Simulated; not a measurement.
The starting structures come from a database of crystals and need not be the phases stable at ambient conditions.

 Where the default PAW files enter, the runs use the earlier of the program's two default sets.

Given:

```
CELL_PARAMETERS angstrom
      5.28485     0.00000     0.00000
     -2.64242     5.08043     0.00000
      2.64242     1.37437     4.36559
ATOMIC_POSITIONS crystal
  Li 0.27562 0.91343 0.36219
  Li 0.72438 0.08657 0.63781
  Nb 0.71121 0.56681 0.14440
  Nb 0.28879 0.43319 0.85560
  O  0.22175 0.26759 0.21609
  O  0.77825 0.73241 0.78391
  O  0.48368 0.26759 0.56216
  O  0.51632 0.73241 0.43784
  O  0.82975 0.26759 0.95416
  O  0.17025 0.73241 0.04584
```

Space group of this cell: R-3. The cell is taken as given; by r2SCAN its mean pressure is -8.9 GPa.

Computed with r2SCAN (plane waves, PAW).

The current runs along the normal of the first two printed vectors; no spin-orbit coupling. Scaled by the factor s: the length along the current (ions clamped). The meshes follow the cell: 8×6×8 and 6×6 across at s = 0.97, 8×8×8 and 6×6 across at s = 1.00, 8×6×8 and 6×6 across at s = 1.03.

```json
[
 {"s": "0.97", "mean pressure (GPa)": "-2.9", "band gap (eV)": "?"},
 {"s": "1.00", "mean pressure (GPa)": "-8.9", "band gap (eV)": "4.23"},
 {"s": "1.03", "mean pressure (GPa)": "-13.7", "band gap (eV)": "3.99"}
]
```

Task: Take the slope of the band gap against ln s from the two given rows, extrapolate to s = 0.97, and say what the run there gives.

Result: Slope = (3.99 − 4.23) / ln 1.03 = -8.12 eV. The line gives 4.23 + (-8.12) × ln 0.97 = 4.48 eV. The run gives 4.28 eV, 0.20 eV under the line, 80 % of the predicted step.
